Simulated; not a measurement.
N on the 1x1 (0001) surface of TiB2 (cut with top plane 2 B), one in a 2x2 cell, started at the site 'hollow B'

These are r2SCAN, at the PBE geometry (plane waves to 500 eV, PAW) values and carry that method's errors.

Slab: 45 atoms, 9.5 Å thick at the start under the adsorbate (thin: gaps and levels are the slab's own); k 5x5x1, smearing 0.1 eV, dipole-corrected; single point; on the structure that PBE left under its start's symmetry; no spin, no spin-orbit, no U, no dispersion correction. At the end it is bonded to 3 B + Ti. In PBE it is, or lies within 0.03 eV of, the lowest of the starts that converged; the order may differ at this level.

```json
{
 "adsorption energy against ½ N2(g) at the same level": "0.27 eV",
 "work_function_of_the_top_face": "5.85 eV",
 "change_of_the_work_function": "-0.33 eV",
 "change_of_the_step_from_the_bottom_to_the_top_vacuum_level_against_the_clean_slab": "-0.33 eV",
 "height of the binding atom over the mean of the host atoms within 0.3 Å of the top one": "0.816 Å",
 "nearest_host_atoms_of_the_binding_atom": "B at 1.39 Å, B at 1.60 Å, B at 1.60 Å",
 "cost": "around 4 core-minutes (rough)"
}
```

A negative adsorption energy means that the adsorbate is more stable on the surface than in its reference.
